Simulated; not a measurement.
All numbers come from an electronic-structure code, r2SCAN, PAW, cutoff 500 eV, no spin-orbit coupling.

One of the cells below gave these results:

| Item | Result |
|---|---|
| Band gap | 2.74 eV |
| Gap character (in this cell's own zone, which can be folded) | indirect, Y → k = (-1/2, -1/2, 0.429) in the run's primitive reciprocal basis |
| Electron mass | 0.70 mₑ along a, 0.61 mₑ along b, 0.47 mₑ along c (off the special points) |
| Hole mass | 2.7 mₑ along a, 2.2 mₑ along b, 1.1 mₑ along c (at Y) |

Cell A:

```
CELL_PARAMETERS angstrom
      3.42143    -6.09492     0.00000
      3.42143     6.09492     0.00000
      0.00000     0.00000     5.17771
ATOMIC_POSITIONS crystal
  Li 0.41913 0.58087 0.25000
  Cs 0.12726 0.87274 0.25000
  Cs 0.87274 0.12726 0.75000
  Li 0.58087 0.41913 0.75000
  H  0.84846 0.64035 0.75000
  H  0.35965 0.15154 0.75000
  H  0.15154 0.35965 0.25000
  H  0.64035 0.84846 0.25000
```

Cell B:

```
CELL_PARAMETERS angstrom
      3.12537     0.00000     0.00000
      0.00000     5.79450     0.00000
      0.00000     0.00000     7.09494
ATOMIC_POSITIONS crystal
  Li 0.00000 0.00000 0.79324
  Cs 0.00000 0.50000 0.50000
  Li 0.00000 0.00000 0.20676
  Li 0.00000 0.50000 0.00000
  H  0.50000 0.50000 0.82649
  H  0.50000 0.00000 0.50000
  H  0.50000 0.50000 0.17351
  H  0.50000 0.00000 0.00000
```

Cell C:

```
CELL_PARAMETERS angstrom
      2.94042    -6.68468     0.00000
      2.94042     6.68468     0.00000
      0.00000     0.00000     3.50825
ATOMIC_POSITIONS crystal
  Cs 0.33920 0.66080 0.00000
  Cs 0.66080 0.33920 0.00000
  Li 0.00000 0.00000 0.00000
  H  0.88186 0.11814 0.50000
  H  0.11814 0.88186 0.50000
  H  0.50000 0.50000 0.50000
```

Q: Which cell is it?

A: Cell A, which is CsH in the CsCl type structure (space group Pm-3m, No. 221; a model cell, its experimental status unchecked) after the change x(Li) = 0.5, 8 atoms, Cmcm. The others: cell B has band gap 1.19 eV and gap character indirect, U → Y; cell C has band gap 2.62 eV and gap character indirect, Z–T (80 % along) → T.

Each cell is one ordered arrangement of few atoms, which overstates ordering effects compared with a random alloy. Masses are band curvatures over ±0.01 Å⁻¹ around the edge. No phonon test of stability was made. All three cells changed so far on relaxation that they are no longer of the CsCl type; in cell A each Li keeps only two close H neighbours, at 1.70 Å. Labels are those of the standard path for the cell's own space group.
